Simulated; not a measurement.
Pressure series in Bi

Base system: Bi (space group C2/m, No. 12; a = 7.084 Å, b = 6.190 Å, c = 3.315 Å, α = 90.00°, β = 117.02°, γ = 90.00°; a cell from a computed database, its experimental status unchecked).

Cell and atoms are relaxed at each pressure.

Method: PBEsol (PAW; 420 eV plane waves; no SOC).

```
pressure (GPa)  volume per atom (Å³/atom)
--------------  -------------------------
0                                  32.370
0.3                                32.186
0.7                                31.966
1.5                                31.544
3                                  30.817
5                                  29.981
7.5                                     ?
10                                 28.093
```

**Question.** Fit the third-order Birch–Murnaghan form P(V) = (3B₀/2)[(V₀/V)^(7/3) − (V₀/V)^(5/3)]·[1 + (3/4)(B₀′ − 4)((V₀/V)^(2/3) − 1)] (squares taken in P) to the rows shown and predict the withheld row.

**Answer.** Least squares on the printed values gives V₀ = 32.350 Å³/atom, B₀ = 58.5 GPa, B₀′ = 2.8; this predicts 28.976 Å³/atom, and the run gives 28.918 Å³/atom, 0.058 lower. The cell changes shape abruptly between 5 and 7.5 GPa (a falls from 6.88 to 6.53 Å, still in C2/m), so the fit joins two differently shaped structures and its B₀ and B₀′ belong to neither alone.

Load acts through the strain it causes; cell and atoms are relaxed under it. No phonon test of stability was made. No other phases were tried under pressure. This is not the structure that Bi has at room temperature and ambient pressure.
